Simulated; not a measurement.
Step 3 of the relaxation of B interstitial in bcc W, charge 0: positions (Å) and forces (eV/Å). Computed with PBE, PAW (plane waves to 420 eV). 4×4×4 shifted k-points, no spin polarisation. The relaxation began from host sites. No random moves were made, so the site's symmetry is held. Other starts of this defect can end lower.

```
55
Lattice="9.5529 0.0000 0.0000 0.0000 9.5529 0.0000 0.0000 0.0000 9.5529" Properties=species:S:1:pos:R:3:forces:R:3 pbc="T T T"
W      0.0000    -0.0734    -0.2072    0.0000    0.0722   -1.3766
W      1.7993     1.6656     1.5921    1.3766   -0.0722    0.0000
W      0.0000    -0.0734     3.3915    0.0000    0.0722    1.3766
W      1.6249     1.6019     4.7949   -0.1606   -0.1009   -0.0133
W      0.0000    -0.0053     6.3686    0.0000    0.1068    0.0000
W      1.6249     1.6019     7.9423   -0.1606   -0.1009    0.0133
W      0.0000     3.1824    -0.0151    0.0000   -0.4543    0.3596
W      1.5908     4.7633     1.5921    0.0461    0.2660    0.0000
W      0.0000     3.1824     3.1994    0.0000   -0.4543   -0.3596
W      1.5726     4.7614     4.7637    0.2366    0.0974    0.1882
W      0.0000     3.1812     6.3686    0.0000    0.0450    0.0000
W      1.5726     4.7614     7.9735    0.2366    0.0974   -0.1882
W      0.0000     6.3817     0.0013    0.0000   -0.2660   -0.0461
W      1.6073     7.9626     1.5921   -0.3596    0.4543    0.0000
W      0.0000     6.3817     3.1830    0.0000   -0.2660    0.0461
W      1.6406     7.9055     4.8292   -0.3917    0.2984   -0.5016
W      0.0000     6.3557     6.3686    0.0000   -0.1425    0.0000
W      1.6406     7.9055     7.9079   -0.3917    0.2984    0.5016
W      3.2027    -0.0097    -0.0328   -0.0133    0.1009    0.1606
W      4.7764     1.5975     1.5921    0.0000   -0.1068    0.0000
W      3.2027    -0.0097     3.2171   -0.0133    0.1009   -0.1606
W      4.7764     1.5928     4.7984    0.0000   -0.0387   -0.1627
W      3.2062    -0.0007     6.3686   -0.1627    0.0387    0.0000
W      4.7764     1.5928     7.9388    0.0000   -0.0387    0.1627
W      3.2371     3.2395    -0.0485   -0.5016   -0.2984    0.3917
W      4.7764     4.7893     1.5921    0.0000    0.1425    0.0000
W      3.2371     3.2395     3.2328   -0.5016   -0.2984   -0.3917
W      4.7764     4.7873     4.7758    0.0000    0.1121    0.1742
W      3.1892     3.2191     6.3686   -0.0867   -0.2796    0.0000
W      4.7764     4.7873     7.9614    0.0000    0.1121   -0.1742
W      3.1715     6.3836     0.0195    0.1882   -0.0974   -0.2366
W      4.7764     7.9638     1.5921    0.0000   -0.0450    0.0000
W      3.1715     6.3836     3.1648    0.1882   -0.0974    0.2366
W      4.7764     7.9259     4.7813    0.0000    0.2796   -0.0867
W      3.1836     6.3578     6.3686    0.1742   -0.1121    0.0000
W      4.7764     7.9259     7.9558    0.0000    0.2796    0.0867
W      6.3501    -0.0097    -0.0328    0.0133    0.1009    0.1606
W      7.7536     1.6656     1.5921   -1.3766   -0.0722    0.0000
W      6.3501    -0.0097     3.2171    0.0133    0.1009   -0.1606
W      7.9279     1.6019     4.7949    0.1606   -0.1009   -0.0133
W      6.3466    -0.0007     6.3686    0.1627    0.0387    0.0000
W      7.9279     1.6019     7.9423    0.1606   -0.1009    0.0133
W      6.3158     3.2395    -0.0485    0.5016   -0.2984    0.3917
W      7.9621     4.7633     1.5921   -0.0461    0.2660    0.0000
W      6.3158     3.2395     3.2328    0.5016   -0.2984   -0.3917
W      7.9802     4.7614     4.7637   -0.2366    0.0974    0.1882
W      6.3637     3.2191     6.3686    0.0867   -0.2796    0.0000
W      7.9802     4.7614     7.9735   -0.2366    0.0974   -0.1882
W      6.3814     6.3836     0.0195   -0.1882   -0.0974   -0.2366
W      7.9456     7.9626     1.5921    0.3596    0.4543    0.0000
W      6.3814     6.3836     3.1648   -0.1882   -0.0974    0.2366
W      7.9122     7.9055     4.8292    0.3917    0.2984   -0.5016
W      6.3692     6.3578     6.3686   -0.1742   -0.1121    0.0000
W      7.9122     7.9055     7.9079    0.3917    0.2984    0.5016
B      0.0000     0.7961     1.5921    0.0000    0.0000    0.0000
```

The cell's energy here lies 0.39 eV above the relaxed end, reached after 6 steps.
